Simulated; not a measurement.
System: interstitial H in wurtzite AlN strained by -1.5 % along x and y, z held (charge state +1). The step: several atoms move together, H the farthest; the atom moves 1.17 Å along (0.21, -0.21, -0.08) of the unit cell; at the end the H atom sits between a host N atom, to which it is bonded, and a host Al atom pushed off its site; the moving atom starts with neighbours 2 Al at 1.98, Al at 2.06; N at 1.04 Å and ends with Al at 1.96; N at 1.02 Å. DFT values are from the program (plane-wave PAW, 420 eV unless said) in a cell of 72 host sites, spin-restricted, static, with no finite-size correction. The charge state is imposed; whether it is stable for some Fermi level was not computed. Sites that were not tried may lie lower. For the PBE band: the saddle point's order was not checked, and it lies on a symmetry element of the cell, where a band can be held.

```
Level                                                                   Forward barrier (eV)  Cost of the band or of the saddle's single point
----------------------------------------------------------------------  --------------------  ------------------------------------------------
CHGNet universal potential (has no charge state), its own band                          0.03                                                 -
PBE, a 2×2×2 k-point mesh shifted by half a step along c, band relaxed                  0.10                    around 24 core-minutes (rough)
```

The program is an electronic-structure code.
